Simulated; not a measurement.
## A computed series for GaP: response to strain

Consider GaP in the zinc blende structure (space group F-43m, No. 216; a = 5.439 Å). Axes: x, y, z lie along the cube axes.

Strains are applied to the cell and any free atomic positions relax; under biaxial strain the out-of-plane vector relaxes too.

The values are results of PBEsol/PAW, without spin-orbit coupling, not measurements.

Candidates:
(a) biaxial strain −0.83 %, plane normal [111], relaxed out of plane
(b) biaxial strain +2.08 %, plane normal [111], relaxed out of plane
(c) biaxial strain −2.50 %, plane normal [111], relaxed out of plane
(d) biaxial strain +1.25 %, plane normal [111], relaxed out of plane
(e) biaxial strain −0.42 %, plane normal [111], relaxed out of plane

Before the change:

The band gap is 1.45 eV.

Q: Order them by band gap, highest first.

A: (e) biaxial strain −0.42 %, plane normal [111], relaxed out of plane (1.42 eV), (a) biaxial strain −0.83 %, plane normal [111], relaxed out of plane (1.39 eV), (d) biaxial strain +1.25 %, plane normal [111], relaxed out of plane (1.28 eV), (c) biaxial strain −2.50 %, plane normal [111], relaxed out of plane (1.18 eV), (b) biaxial strain +2.08 %, plane normal [111], relaxed out of plane (1.09 eV)

No phonon test of stability was made.
